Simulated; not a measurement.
Band offset of GaAs/MgSe (11-20) on GaAs by the potential line-up, from a (11-20) superlattice of 7 layers of GaAs and 7 of MgSe (both in the wurtzite type), in-plane lattice that of GaAs; the cell holds Ga14As14Mg14Se14 (GaAs and MgSe held in this type, which need not be the stable form). Offsets are the edge of MgSe less that of GaAs.

Values marked by level come from PBE (plane waves to 420 eV, PAW); HSE06 (plane waves to 420 eV, PAW). Geometries and values that name no level are of the first. Spin–orbit coupling is left out; PBE gaps are too small against experiment. Its k-point mesh 5×5×1, Fermi–Dirac width 0.01 eV. HSE06 ran on meshes of its own (3×3×1, 3×3×5); its edges and gaps are taken over the mesh and over extra points off it, mostly where PBE has its edges.

```csv
quantity (eV),GaAs,MgSe
valence edge over the bulk's mean potential (HSE06),1.297,-0.036
conduction edge over the same (HSE06),2.305,3.487
```

In the superlattice the mean electrostatic potential energy in MgSe lies -0.485 eV against that in GaAs (PBE).

### Question
Work out the offsets and the type of alignment.

### Answer
Valence: -0.036 − (1.297) + (-0.485) = -1.818 eV. Conduction: 3.487 − (2.305) + (-0.485) = +0.697 eV. The junction is type I (straddling).
